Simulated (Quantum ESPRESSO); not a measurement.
Worked example: self-consistent single point of CoO (Fm-3m, 4 atoms in the cell) in Quantum ESPRESSO.

Level of theory: PBEsol+U, PSlibrary PAW (PBE) pseudopotentials (plane waves; Quantum ESPRESSO).

```yaml
crystal:
  lattice:
    - [4.17054, 2.08527, 2.08527]
    - [2.08527, 4.17054, 2.08527]
    - [2.08527, 2.08527, 4.17054]
  atoms:
    - { symbol: Co, position: [0.00000, 0.00000, 0.00000], spin: 3.0 }
    - { symbol: Co, position: [0.50000, 0.50000, 0.50000], spin: -3.0 }
    - { symbol: O, position: [0.25000, 0.25000, 0.25000] }
    - { symbol: O, position: [0.75000, 0.75000, 0.75000] }
```
(The spins are starting values, not results.)

Reference input (self-consistent single point, DFT, PBEsol+U, plane waves, PSlibrary PAW (PBE) pseudopotentials): ecutwfc = 55 Ry; ecutrho = 330 Ry; occupations = smearing; smearing = gauss; degauss = 0.000734986 Ry; nspin = 2; input_dft = pbesol; K_POINTS = automatic 7 7 7 0 0 0; HUBBARD = atomic; U Co1-3d 3.32; U Co2-3d 3.32 eV; conv_thr = 1e-10 Ry; mixing_beta = 0.5. This run's input differs from it in these lines:

```diff
@@ -16,3 +16,3 @@
  smearing = 'gauss'
- degauss = 0.000734986
+ degauss = 0.036749
  nspin = 2
```

Output (repeated stretches shortened):

```
     Self-consistent Calculation

     iteration #  1     ecut=    55.00 Ry     beta= 0.50

     =================== HUBBARD OCCUPATIONS ===================
     ------------------------ ATOM    1 ------------------------
     Tr[ns(  1)] (up, down, total) =   4.96710  2.54712  7.51422
     Atomic magnetic moment for atom   1 =   2.41998
     SPIN  1
     eigenvalues:
       0.988  0.988  0.997  0.997  0.997
     SPIN  2
     eigenvalues:
       0.255  0.255  0.675  0.675  0.686
     ------------------------ ATOM    2 ------------------------
     Tr[ns(  2)] (up, down, total) =   2.53696  4.96720  7.50416
   [... lines left out ...]

     iteration # 23     ecut=    55.00 Ry     beta= 0.50

     total energy              =    -401.24774311 Ry
     estimated scf accuracy    <          8.2E-10 Ry

     total magnetization       =    -0.00 Bohr mag/cell
     absolute magnetization    =     5.18 Bohr mag/cell

     iteration # 24     ecut=    55.00 Ry     beta= 0.50

     Magnetic moment per site  (integrated on atomic sphere of radius R)
     atom   1 (R=0.168)  charge=  6.6291  magn=  2.4125
     atom   2 (R=0.168)  charge=  6.6291  magn= -2.4125
     atom   3 (R=0.168)  charge=  5.6939  magn=  0.0000
     atom   4 (R=0.168)  charge=  5.6939  magn=  0.0000
     End of self-consistent calculation

     =================== HUBBARD OCCUPATIONS ===================
     ------------------------ ATOM    1 ------------------------
     Tr[ns(  1)] (up, down, total) =   4.96199  2.65287  7.61485
     Atomic magnetic moment for atom   1 =   2.30912
     SPIN  1
     eigenvalues:
       0.987  0.987  0.995  0.996  0.996
     SPIN  2
     eigenvalues:
       0.242  0.242  0.707  0.707  0.755
     ------------------------ ATOM    2 ------------------------
     Tr[ns(  2)] (up, down, total) =   2.65287  4.96199  7.61486
     Atomic magnetic moment for atom   2 =  -2.30912
     SPIN  1
     eigenvalues:
       0.242  0.242  0.707  0.707  0.755
     SPIN  2
     eigenvalues:
       0.987  0.987  0.995  0.996  0.996

     Number of occupied Hubbard levels =   15.2297

   [... lines left out ...]
     the Fermi energy is    11.6741 ev
!    total energy              =    -401.24774311 Ry
     total magnetization       =     0.00 Bohr mag/cell
     absolute magnetization    =     5.18 Bohr mag/cell
     Total force =     0.000001     Total SCF correction =     0.000007
   [... lines left out ...]
     SCF correction compared to forces is large: reduce conv_thr to get better values

          total   stress  (Ry/bohr**3)                   (kbar)     P=       36.36
   [... lines left out ...]

   JOB DONE.
```

The run converged in 24 iterations. Against the reference run the free energy goes down by 89.7 meV/atom and the pressure goes from 2.21 to 3.64 GPa.

The starting cell has typed, rounded lattice constants, without a prior relaxation at this level. Its lattice was rescaled by a random factor within 2.5 % of one. The magnetic order is the one reached from the typed start; others were not searched systematically. The state reached is metallic: the three minority-spin t2g levels of Co are almost evenly filled (0.707, 0.707 and 0.755), whereas real CoO is an insulator. With a U several self-consistent states can exist, and an insulating one with uneven t2g filling may lie lower. The response to the smearing width shown here belongs to the metallic state. With a pressure of about 4 GPa the cell is away from its equilibrium volume at this level.

Cost on one core of a shared machine: roughly 3 min.
